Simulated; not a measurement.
**A short convergence ladder for PbF2 (I4mm, 3 atoms in the cell)**

```xyz
3
Lattice="0.0000 2.9552 2.9552 2.9552 0.0000 2.9552 2.9552 2.9552 0.0000" Properties=species:S:1:pos:R:3 pbc="T T T"
Pb     0.0000     0.0000     0.0500
F      1.4776     1.4776     1.4776
F      4.4327     4.4327     4.4327
```

Base method: PBEsol, PAW files made with PBE (plane waves).

Base settings: basis.ecutwfc = 30.9 Ry; kpoints.mp_grid.grid = 7 7 7; hamiltonian.xc = pbesol; hamiltonian.pseudopotentials = {kind: paw} (the program's default PAW files); scf.occupations.method = fermi_dirac; scf.occupations.width = 0.0015 Ry.

**The width of Fermi-Dirac smearing**

The mesh stays at the base's, so the ladder's end is converged at best in this setting alone.

Only quantities that move along the ladder and can be compared are tabulated.

| scf.occupations.width | free energy less the last step's (meV/atom) | pressure (GPa) | largest difference of a force vector from the last step's (eV/Å) | gap on the mesh (eV) |
|---|---|---|---|---|
| 0.0735 Ry | -121.88 | 1.40 | 0.013 | 4.441 |
| 0.0367 Ry | -3.38 | -0.36 | 0.000 | 4.360 |
| 0.0147 Ry | 0.00 | -0.39 | 0.000 | 4.355 |
| 0.0073 Ry | 0.00 | -0.39 | 0.000 | 4.355 |

Widest scf.occupations.width that holds the pressure within 0.2 GPa of the last step, with all finer ones: 0.0367 Ry; the step before is off by 1.8 GPa.

Widest scf.occupations.width that holds the free energy within 1 meV/atom of the last step, with all finer ones: 0.0147 Ry; the step before is off by 3.4 meV/atom.

Widest scf.occupations.width that holds the gap on the mesh within 0.01 eV of the last step, with all finer ones: 0.0367 Ry; the step before is off by 0.085 eV.

On the base run: the starting cell has typed, rounded lattice constants, without a prior relaxation at this level. Its lattice was rescaled by up to half a per cent. One atom was moved a little off its site on purpose. Spin-orbit coupling is off. The program's pressure includes its estimate of the finite-basis (Pulay) stress.

Keys are those of the program.
